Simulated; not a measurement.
## CO on the 1x1 (10-10) surface of wurtzite ZnO (cut with top plane O + Zn), one in a 2x1 cell, started at the site 'over O at depth 0.9 Å'

Computed with PBE with D3(BJ) dispersion (plane waves to 420 eV, PAW).

Model: 34-atom slab, 9.4 Å thick at the start under the adsorbate (thin: gaps and levels are the slab's own), 3x4x1 mesh, Fermi-Dirac 0.01 eV, dipole correction, 16 atoms held, the rest relaxed; start symmetry kept, larger cells not searched; no spin, no spin-orbit, no U. At the end no host atom lies within bonding distance. In D3-corrected PBE this state lies 0.25 eV over the lowest of the starts that converged ('top Zn').

| Property | Value |
|---|---|
| adsorption energy against CO(g) | -25 kJ/mol |
| change of the step from the bottom to the top vacuum level, against the clean slab | -0.17 eV |
| energy released by relaxation | 0.96 eV |
| height of the binding atom over the mean of the host atoms within 0.3 Å of the top one | 2.152 Å |
| nearest host atoms of the binding atom | Zn at 3.14 Å, O at 3.14 Å, O at 3.14 Å |
| largest move of a host atom | 0.10 Å |
| note | the adsorbate left its starting site by 1.0 Å |
| cost | about 50 core-minutes (a rough figure) |

A negative adsorption energy means that the adsorbate is more stable on the surface than in its reference.
